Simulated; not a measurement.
**Nb on the Ta site (epsilon TaN host)**

These are PBE, PAW (plane waves to 420 eV) values and carry that method's errors. Set-up: 72-site cell; 4×4×4 Γ-centred k-points; start: the Ta(1) site; no spin–orbit coupling; the relaxation kept the symmetry of the starting site; flagged in the runs: a host that isn't quite at rest in this cell.

Neighbours after relaxation, in Å: of the Nb atom: N 2.06, N 2.06, N 2.06, Ta 2.93, Ta 2.93.

Formation energies E_f are those of the neutral cell. Chemical conditions: N-richest allowed (Δμ(Ta) = -1.66 eV, Δμ(Nb) = -1.25 eV, bounded by Ta3N5 (Cmcm), rock-salt NbN; only phases computed here count, gases as isolated molecules at 0 K). Rock-salt NbN is metastable: hexagonal NbN lies lower but wasn't included. The limit on Δμ(Nb) is therefore too high and E_f too low, so its negative sign doesn't show that Nb enters TaN spontaneously. Reference phases: Nb: bcc Nb, Ta: bcc Ta.

```json
[
 {"charge": "0", "moment (μB)": "not spin-polarised", "point group": "D3h", "largest move off a lattice site (Å)": "0.01", "E_f, N-richest allowed (eV)": "-0.41"}
]
```

Point groups are those of the whole cell at tolerances of 0.03 and 0.1 Å ("near" where only the looser one holds); none is given for unsettled states.

Flagged in the runs: a host that isn't quite at rest in this cell.

All states together cost about 23 core-minutes (a rough figure).
